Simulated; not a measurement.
## N on the 1x1 (0001) surface of hcp Co, ferromagnetic, one in a 1x1 cell, started at the site 'hollow Co-Co-Co'

Calculation: PBE (plane waves to 420 eV, PAW).

Slab: 5 atoms, 6.0 Å thick at the start under the adsorbate (thin: gaps and levels are the slab's own); k 14x14x1, smearing 0.1 eV, dipole-corrected; 2 atoms held, the rest relaxed; start symmetry kept, larger cells not searched; spin-polarised, no spin-orbit, no U, no dispersion correction. At the end it is bonded to 3 Co. In PBE this state lies 0.07 eV over the lowest of the starts that converged ('hollow Co-Co-Co over Co at depth 2.0 Å').

The adsorption energy against ½ N2(g) is 96 kJ/mol, the work function of the top face is 6.93 eV and the change of the work function comes out as 1.95 eV. The change of the step from the bottom to the top vacuum level, against the clean slab is 1.99 eV. The energy released by relaxation is 0.84 eV, the height of the binding atom over the mean of the host atoms within 0.3 Å of the top one is 1.033 Å and the magnetic moment of the cell is 5.35 μB. The nearest host atoms of the binding atom comes out as Co at 1.77 Å, Co at 3.52 Å, Co at 5.42 Å and the largest move of a host atom is 0.17 Å. The cost comes out as roughly 110 core-seconds.

A negative adsorption energy means that the adsorbate is more stable on the surface than in its reference.
